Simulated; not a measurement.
Step 5 of the relaxation of H interstitial in polar orthorhombic ZrO2, charge +1: positions (Å) and forces (eV/Å). Computed with PBE, PAW (plane waves to 420 eV). 2×2×2 shifted k-points, no spin polarisation. The relaxation began from host sites, with small random moves. Other starts of this defect can end lower.

```
97
Lattice="10.6476 0.0000 0.0000 0.0000 10.1959 0.0000 0.0000 0.0000 10.2564" Properties=species:S:1:pos:R:3:forces:R:3 pbc="T T T"
Zr     0.1516     1.3494     1.3252    0.0088   -0.0521   -0.0026
Zr     2.4949     1.3482     3.8937   -0.0011   -0.0586   -0.0217
Zr     2.8196     3.6757     1.2116    0.2174   -0.1617   -0.7264
Zr     5.1781     3.7050     3.9133    0.4634   -0.1633    0.0974
O      0.7086     0.3641     3.1557    0.0630    0.0632   -0.0027
O      1.2184     2.7161     0.0379    0.0295    0.0251    0.1201
O      1.4831     2.7972     2.6267   -0.0941   -0.2459   -0.0056
O      1.9444     0.3421     0.5855   -0.0128   -0.0118    0.0132
O      3.2327     4.7195     3.1897    0.5994    0.2982   -0.1026
O      3.8889     2.3422     0.0099   -0.0307   -0.0732   -0.0049
O      4.1306     2.3978     2.5850   -0.1907    0.0607    0.0469
O      4.5957     4.7428     0.6003   -0.1082    0.0396    0.0925
Zr     0.1570     1.3645     6.4567   -0.0874   -0.0015    0.0566
Zr     2.4901     1.3398     8.9957   -0.0088    0.0381   -0.0335
Zr     2.8093     3.7420     6.4587    0.1131    0.1915    0.1158
Zr     5.1732     3.7325     9.0019    0.0401    0.0499    0.0561
O      0.7228     0.3226     8.2694    0.0388    0.0561   -0.0279
O      1.1945     2.7408     5.1958    0.0627    0.0649   -0.2021
O      1.4543     2.7297     7.7461   -0.0391   -0.0568    0.0128
O      1.9446     0.3498     5.7165   -0.0231    0.0194   -0.0181
O      3.3858     4.7564     8.2919   -0.0107   -0.0087   -0.0256
O      3.8569     2.3842     5.1597   -0.0407    0.0436    0.0174
O      4.1138     2.3775     7.7245    0.0050   -0.0266   -0.0636
O      4.5940     4.7812     5.6825   -0.0798   -0.0894    0.0581
Zr     0.1747     6.4485     1.3360   -0.0756   -0.0210    0.0084
Zr     2.4692     6.5859     3.9438   -0.0707    0.8045    0.2313
Zr     2.8281     8.8507     1.3172    0.0222   -0.0137   -0.0086
Zr     5.1615     8.8472     3.8958    0.0199   -0.0039    0.0093
O      0.7852     5.4094     3.2062   -0.2856    0.1341   -0.1478
O      1.2090     7.8157     0.0639    0.0272    0.0072    0.0105
O      1.4283     7.8522     2.6265    0.0559    0.0304   -0.0037
O      1.9386     5.4151     0.5867    0.0262   -0.0621    0.0634
O      3.3749     9.8617     3.1461    0.0115    0.0035    0.0157
O      3.8742     7.4650     0.0617   -0.0329   -0.0330    0.0236
O      4.0997     7.4439     2.6401   -0.1500   -0.0563    0.0135
O      4.6048     9.8508     0.5963    0.0183    0.0237    0.0152
Zr     0.1602     6.4512     6.4638   -0.0107   -0.0595    0.0498
Zr     2.5016     6.4526     9.0232   -0.0042   -0.0319   -0.0626
Zr     2.8214     8.8653     6.4828    0.0310   -0.0279    0.0323
Zr     5.1719     8.8360     9.0256    0.0403   -0.0294    0.0081
O      0.7207     5.4308     8.2802   -0.0172   -0.0078    0.0077
O      1.2013     7.8504     5.1864    0.0216   -0.0334   -0.0344
O      1.4548     7.8256     7.7542   -0.0027    0.0254   -0.0058
O      1.9576     5.4686     5.7360   -0.0106   -0.1189   -0.0325
O      3.3916     9.8601     8.2832    0.0135   -0.0121   -0.0145
O      3.8615     7.5021     5.2034    0.0054    0.0376    0.0142
O      4.1181     7.4700     7.7564    0.0226    0.0036    0.0063
O      4.5936     9.8801     5.7049    0.0162   -0.0183    0.0081
Zr     5.5057     1.3475     1.3243    0.0039    0.0131   -0.0346
Zr     7.8218     1.3445     3.8928    0.0440    0.0239    0.0700
Zr     8.1497     3.7403     1.3265   -0.0819    0.0049    0.0092
Zr    10.4405     3.7342     3.9060   -0.1366    0.0338    0.1346
O      6.0440     0.3360     3.1513   -0.0403   -0.0233   -0.0115
O      6.5404     2.7292     0.0568   -0.0111   -0.0348   -0.0183
O      6.7909     2.7187     2.6217    0.0101   -0.0005    0.0350
O      7.2702     0.3203     0.5833   -0.0045    0.0182    0.0040
O      8.7023     4.7670     3.1659   -0.0521    0.0083   -0.0784
O      9.1999     2.3657     0.0599    0.0112    0.0090    0.0179
O      9.4408     2.3588     2.6287    0.0152    0.0272   -0.0819
O      9.9280     4.7599     0.5973    0.0494    0.0325    0.0799
Zr     5.4854     1.3498     6.4592    0.0318   -0.0683    0.0606
Zr     7.8285     1.3489     9.0205   -0.0015    0.0221    0.0081
Zr     8.1400     3.7524     6.4714    0.0910    0.0085   -0.0042
Zr    10.4763     3.7502     9.0282   -0.0234    0.0277   -0.1747
O      6.0472     0.3333     8.2798   -0.0252    0.0054   -0.0257
O      6.5234     2.7205     5.1817   -0.0639    0.0453   -0.0455
O      6.7804     2.7253     7.7468   -0.0468   -0.0263    0.0119
O      7.2586     0.3279     5.7093    0.0280   -0.0027    0.0099
O      8.7003     4.7630     8.2936    0.0438   -0.0170   -0.0130
O      9.1805     2.3850     5.1885   -0.0481   -0.0756   -0.0060
O      9.4392     2.3769     7.7517    0.0372   -0.0335    0.0101
O      9.9178     4.7676     5.7270    0.0331    0.0504    0.0105
Zr     5.4799     6.4509     1.3204    0.0771   -0.0654   -0.0211
Zr     7.8060     6.4579     3.9022    0.0195   -0.0342   -0.0040
Zr     8.1492     8.8239     1.3275    0.0030   -0.0124   -0.0485
Zr    10.4576     8.8629     3.8891   -0.0427   -0.0529   -0.0093
O      5.9762     5.4144     3.1564   -0.0550    0.0053   -0.0212
O      6.5338     7.8170     0.0571    0.0236    0.0357   -0.0364
O      6.7689     7.8150     2.6175   -0.0232   -0.0227    0.0134
O      7.2602     5.4312     0.5997   -0.0074   -0.0013   -0.0080
O      8.6987     9.8499     3.1428   -0.0035    0.0271    0.0142
O      9.2021     7.4606     0.0581    0.0076    0.0307    0.0200
O      9.4436     7.4498     2.6256   -0.0273    0.0281   -0.0087
O      9.9346     9.8636     0.5933   -0.0251   -0.0394   -0.0200
Zr     5.4828     6.4507     6.4644   -0.0224   -0.0195   -0.0052
Zr     7.8262     6.4564     9.0260   -0.0371   -0.0027    0.0159
Zr     8.1456     8.8381     6.4598   -0.0054    0.0427    0.0289
Zr    10.4865     8.8347     9.0187   -0.0347   -0.0659    0.0334
O      6.0492     5.4256     8.2716   -0.0148    0.0058    0.0195
O      6.5187     7.8218     5.1816   -0.0233    0.0063    0.0244
O      6.7833     7.8243     7.7511   -0.0247   -0.0067   -0.0104
O      7.2558     5.4331     5.7146    0.0186   -0.0290   -0.0204
O      8.7121     9.8585     8.2808    0.0118   -0.0019   -0.0064
O      9.1819     7.4741     5.1807    0.0037    0.0003   -0.0266
O      9.4421     7.4655     7.7474   -0.0060    0.0160    0.0151
O      9.9205     9.8723     5.7077    0.0005    0.0088   -0.0145
H      2.3084     4.3970     3.3015   -0.2601   -0.4418    0.4511
```

The cell's energy here lies 0.20 eV above the relaxed end, reached after 10 steps.
